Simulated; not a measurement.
What P = −1 GPa does to GaN

The reference is GaN (space group Pnma, No. 62; a = 6.065 Å, b = 3.295 Å, c = 5.409 Å).

Now apply this change: hydrostatic tension (P = −1 GPa).

Level of theory: PBE, PAW, 420 eV (no spin-orbit coupling). k-mesh 6×10×6 (Γ-centred); smearing 0.05 eV (Fermi–Dirac).

The volume per atom rises by 0.11 Å³ to 13.63 Å³ and the density falls by 0.04 g/cm³ (5.14 g/cm³ → 5.10 g/cm³). The shortest interatomic distance grows by 0.009 bohr to 3.602 bohr and the enthalpy H = E + PV relative to the base's energy comes out as -0.08 eV/atom. The band gap drops by 0.04 eV to 1.56 eV and the gap character is still direct at Γ. The electron mass (principal values) changes from 0.16, 0.20, 0.20 mₑ to 0.16, 0.19, 0.20 mₑ and the valence-band top at Γ (three highest levels, from the VBM) goes from 0.00, -0.23, -0.33 eV to 0.00, -0.22, -0.35 eV.

Final structure:

```yaml
crystal:
  lattice:
    - [6.10399, 0.00000, 0.00000]
    - [0.00000, 3.30212, 0.00000]
    - [0.00000, 0.00000, 5.40816]
  atoms:
    - { symbol: Ga, position: [0.66735, 0.75000, 0.90230] }
    - { symbol: Ga, position: [0.83265, 0.25000, 0.40230] }
    - { symbol: Ga, position: [0.33265, 0.25000, 0.09770] }
    - { symbol: Ga, position: [0.16735, 0.75000, 0.59770] }
    - { symbol: N, position: [0.32947, 0.75000, 0.89897] }
    - { symbol: N, position: [0.17053, 0.25000, 0.39897] }
    - { symbol: N, position: [0.67053, 0.25000, 0.10103] }
    - { symbol: N, position: [0.82947, 0.75000, 0.60103] }
```

Masses are band curvatures over ±0.01 Å⁻¹ around the edge. One number stands for values within 4 % of each other. Relaxations keep the symmetry of their start, so a distortion to a lower symmetry or another phase is not found. The base is a generated model structure; GaN need not exist in this form. This is not the ambient-pressure structure of GaN.
